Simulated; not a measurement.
A periodic model of amorphous Si$_{24}$O$_{48}$Mn: The frame is taken from the quench, at a set temperature of 300 K (mean kinetic temperature of the stretch 324 K), run with the CHGNet potential and a short-range wall. O atoms were pushed apart under 1.9 Å during the dynamics, to hinder bonds among them. The volume is set by the preparation, not predicted. It is a model cell: composition and starting density were chosen by hand, and all elements were melted together. The stretch lasted under a few ps.

```xyz
73
Lattice="10.3239 0.0000 0.0000 0.0000 10.3239 0.0000 0.0000 0.0000 10.3239" Properties=species:S:1:pos:R:3 pbc="T T T"
Si     5.5501     2.6447     3.6270
Si     3.8821     0.8084     7.8130
Si     0.0946     2.2715     5.8307
Si     9.1317     3.0021     1.6649
Si     7.5999     7.6362     7.7440
Si     6.5174     4.6423     1.3024
Si     1.5082     5.6778     6.3501
Si     1.4831     2.8438     0.7770
Si     8.7786     8.8213    10.0454
Si     2.8157     7.1437     1.4684
Si     6.3819    10.0752     3.3766
Si     2.5279     2.2261     3.7181
Si     1.8676     2.8563     7.9260
Si     8.7428     6.4488     5.2018
Si     9.0007     0.8310     3.8390
Si    10.0919     0.4915     0.9686
Si     3.5700     9.8524     4.8487
Si     7.6544     7.4443     2.3696
Si     3.8258     9.2221     9.8822
Si     3.1918     6.4750     8.8197
Si     7.4968     3.6742     6.0070
Si     6.3359     9.9516     8.9972
Si     2.6961     6.9321     3.9102
Si     5.9319     4.9946     8.5087
O      9.8246    10.2868     2.5717
O      3.3675     2.3436     7.7262
O      3.9933     2.6382     4.3158
O     10.3166     6.1320     5.6877
O      8.9315     2.3572     3.1969
O      2.6027     8.4529     4.6640
O      3.6678     8.0210     8.7363
O      6.5826     3.8722     7.4549
O      1.5558     4.1569     6.9765
O      7.8443     5.0737     5.3056
O      1.5344     7.1540     2.6773
O      2.5818     2.7287     2.0969
O      5.8980     1.2239     2.7609
O      8.0827     7.5562     6.2173
O      9.9284     0.7930     5.1452
O      3.6517    10.2391     6.3914
O      5.9310     4.4891    10.1290
O      8.6262     7.1263     3.7307
O      3.1481     0.1301     9.0530
O      5.3567     9.4886    10.2608
O      2.4819     0.4834     3.8404
O      6.4810     2.9648     4.9319
O      5.6418     3.7243     2.4143
O      4.3349     5.4356     8.3137
O      3.8453     6.7327     2.7377
O      6.7196     8.7305     2.5440
O      5.4669     0.7526     8.2254
O      8.5162     7.8741     1.0131
O      1.1824     2.6595     4.6300
O      2.7425     6.2393     0.0931
O      7.7188    10.2683     4.2998
O      6.7268     6.1771     1.8362
O      8.9161     1.5750     0.7426
O      6.8335     6.3281     8.3644
O     10.1860     9.5104     0.0321
O      7.8041    10.0999     9.6958
O      1.2109     1.1958     0.7539
O      5.1376     9.6603     4.3336
O      1.9226     6.4473     7.7383
O      1.7638     3.1827     9.5195
O      2.9779     8.6740     0.9199
O      6.5107     8.9024     7.8160
O      0.2299     3.7567     1.3372
O      8.8552     7.9021     8.7077
O      9.0214     2.9790     6.1715
O      7.9910     4.0276     1.3552
O      2.5646     5.8141     5.1356
O      0.8370     1.7266     7.2547
Mn     1.0065     9.0940     3.3363
```

The numbers are results of PBE, scalar-relativistic without spin-orbit coupling (plane waves to 420 eV, PAW), not measurements. Sampling: the zone centre alone; Fermi-Dirac width 0.01 eV; collinear spin, started from moments on atoms; no Hubbard U, moments started parallel, and no other order was tried (at the end a net moment of 5.0 μB).

**Question.** What static pressure (without the ions' kinetic part) does the frame have on this sampling and cutoff?

**Answer.** -1.05 GPa

**Question.** Predict the force on each atom.

**Answer.** 
```json
[
 {"atom": "Si1", "Fx": "-0.81", "Fy": "0.08", "Fz": "-0.58"},
 {"atom": "Si2", "Fx": "0.99", "Fy": "-0.21", "Fz": "-1.78"},
 {"atom": "Si3", "Fx": "1.16", "Fy": "-2.92", "Fz": "-0.01"},
 {"atom": "Si4", "Fx": "-0.48", "Fy": "-1.80", "Fz": "0.09"},
 {"atom": "Si5", "Fx": "-1.62", "Fy": "0.19", "Fz": "-0.12"},
 {"atom": "Si6", "Fx": "-0.91", "Fy": "-0.26", "Fz": "1.59"},
 {"atom": "Si7", "Fx": "-1.97", "Fy": "0.04", "Fz": "1.24"},
 {"atom": "Si8", "Fx": "1.33", "Fy": "-1.52", "Fz": "1.20"},
 {"atom": "Si9", "Fx": "-0.27", "Fy": "-1.16", "Fz": "-0.21"},
 {"atom": "Si10", "Fx": "-0.44", "Fy": "0.01", "Fz": "-0.43"},
 {"atom": "Si11", "Fx": "-1.03", "Fy": "0.15", "Fz": "0.68"},
 {"atom": "Si12", "Fx": "-0.63", "Fy": "-0.78", "Fz": "-0.82"},
 {"atom": "Si13", "Fx": "-1.15", "Fy": "0.28", "Fz": "-0.38"},
 {"atom": "Si14", "Fx": "0.68", "Fy": "-0.38", "Fz": "1.04"},
 {"atom": "Si15", "Fx": "0.96", "Fy": "-0.42", "Fz": "-0.79"},
 {"atom": "Si16", "Fx": "1.19", "Fy": "-0.08", "Fz": "0.53"},
 {"atom": "Si17", "Fx": "-0.23", "Fy": "0.08", "Fz": "-1.49"},
 {"atom": "Si18", "Fx": "0.68", "Fy": "-1.15", "Fz": "-1.02"},
 {"atom": "Si19", "Fx": "-2.42", "Fy": "-1.92", "Fz": "0.05"},
 {"atom": "Si20", "Fx": "-0.92", "Fy": "0.49", "Fz": "-0.60"},
 {"atom": "Si21", "Fx": "-0.51", "Fy": "-0.13", "Fz": "0.82"},
 {"atom": "Si22", "Fx": "-0.26", "Fy": "0.40", "Fz": "0.66"},
 {"atom": "Si23", "Fx": "-0.03", "Fy": "-0.10", "Fz": "1.27"},
 {"atom": "Si24", "Fx": "-0.19", "Fy": "-0.41", "Fz": "0.76"},
 {"atom": "O25", "Fx": "-0.16", "Fy": "0.26", "Fz": "0.34"},
 {"atom": "O26", "Fx": "1.29", "Fy": "-0.51", "Fz": "-0.70"},
 {"atom": "O27", "Fx": "0.94", "Fy": "-0.10", "Fz": "-0.49"},
 {"atom": "O28", "Fx": "0.69", "Fy": "-0.36", "Fz": "0.41"},
 {"atom": "O29", "Fx": "-0.12", "Fy": "0.14", "Fz": "0.04"},
 {"atom": "O30", "Fx": "1.16", "Fy": "-0.37", "Fz": "-0.06"},
 {"atom": "O31", "Fx": "0.76", "Fy": "0.37", "Fz": "0.76"},
 {"atom": "O32", "Fx": "0.48", "Fy": "0.19", "Fz": "-0.62"},
 {"atom": "O33", "Fx": "-0.43", "Fy": "-0.38", "Fz": "-0.46"},
 {"atom": "O34", "Fx": "0.39", "Fy": "1.53", "Fz": "-0.34"},
 {"atom": "O35", "Fx": "-0.06", "Fy": "-0.28", "Fz": "-0.62"},
 {"atom": "O36", "Fx": "-0.81", "Fy": "0.66", "Fz": "0.23"},
 {"atom": "O37", "Fx": "0.45", "Fy": "-0.22", "Fz": "0.83"},
 {"atom": "O38", "Fx": "0.15", "Fy": "-0.54", "Fz": "-0.39"},
 {"atom": "O39", "Fx": "0.29", "Fy": "0.58", "Fz": "0.55"},
 {"atom": "O40", "Fx": "-0.16", "Fy": "1.25", "Fz": "1.62"},
 {"atom": "O41", "Fx": "0.05", "Fy": "0.32", "Fz": "-1.27"},
 {"atom": "O42", "Fx": "-0.76", "Fy": "0.05", "Fz": "-1.90"},
 {"atom": "O43", "Fx": "-0.92", "Fy": "-0.43", "Fz": "1.44"},
 {"atom": "O44", "Fx": "0.70", "Fy": "0.06", "Fz": "-0.03"},
 {"atom": "O45", "Fx": "1.50", "Fy": "0.39", "Fz": "0.84"},
 {"atom": "O46", "Fx": "0.37", "Fy": "-0.69", "Fz": "0.07"},
 {"atom": "O47", "Fx": "0.29", "Fy": "1.19", "Fz": "-0.58"},
 {"atom": "O48", "Fx": "0.69", "Fy": "-0.62", "Fz": "-0.23"},
 {"atom": "O49", "Fx": "0.51", "Fy": "-0.20", "Fz": "-0.10"},
 {"atom": "O50", "Fx": "-0.85", "Fy": "0.78", "Fz": "-0.03"},
 {"atom": "O51", "Fx": "0.34", "Fy": "1.36", "Fz": "-0.32"},
 {"atom": "O52", "Fx": "-0.23", "Fy": "-0.39", "Fz": "0.70"},
 {"atom": "O53", "Fx": "1.04", "Fy": "0.94", "Fz": "-0.47"},
 {"atom": "O54", "Fx": "-0.03", "Fy": "-0.62", "Fz": "0.37"},
 {"atom": "O55", "Fx": "-0.09", "Fy": "0.95", "Fz": "-0.47"},
 {"atom": "O56", "Fx": "0.04", "Fy": "0.34", "Fz": "0.48"},
 {"atom": "O57", "Fx": "0.26", "Fy": "1.91", "Fz": "0.35"},
 {"atom": "O58", "Fx": "0.31", "Fy": "0.24", "Fz": "-0.31"},
 {"atom": "O59", "Fx": "0.68", "Fy": "0.35", "Fz": "-0.06"},
 {"atom": "O60", "Fx": "-0.77", "Fy": "-0.03", "Fz": "0.04"},
 {"atom": "O61", "Fx": "-0.60", "Fy": "0.57", "Fz": "0.07"},
 {"atom": "O62", "Fx": "-1.94", "Fy": "-0.20", "Fz": "0.63"},
 {"atom": "O63", "Fx": "0.34", "Fy": "0.42", "Fz": "0.20"},
 {"atom": "O64", "Fx": "-0.17", "Fy": "0.54", "Fz": "0.83"},
 {"atom": "O65", "Fx": "0.85", "Fy": "0.97", "Fz": "-0.59"},
 {"atom": "O66", "Fx": "1.03", "Fy": "-2.15", "Fz": "-0.89"},
 {"atom": "O67", "Fx": "-0.13", "Fy": "-0.61", "Fz": "-0.03"},
 {"atom": "O68", "Fx": "0.69", "Fy": "0.12", "Fz": "0.45"},
 {"atom": "O69", "Fx": "-1.75", "Fy": "0.99", "Fz": "0.43"},
 {"atom": "O70", "Fx": "0.52", "Fy": "0.21", "Fz": "-0.41"},
 {"atom": "O71", "Fx": "0.66", "Fy": "0.67", "Fz": "-1.67"},
 {"atom": "O72", "Fx": "-0.10", "Fy": "1.26", "Fz": "-0.24"},
 {"atom": "Mn73", "Fx": "-0.51", "Fy": "0.57", "Fz": "-0.10"}
]
```
(forces in eV/Å)
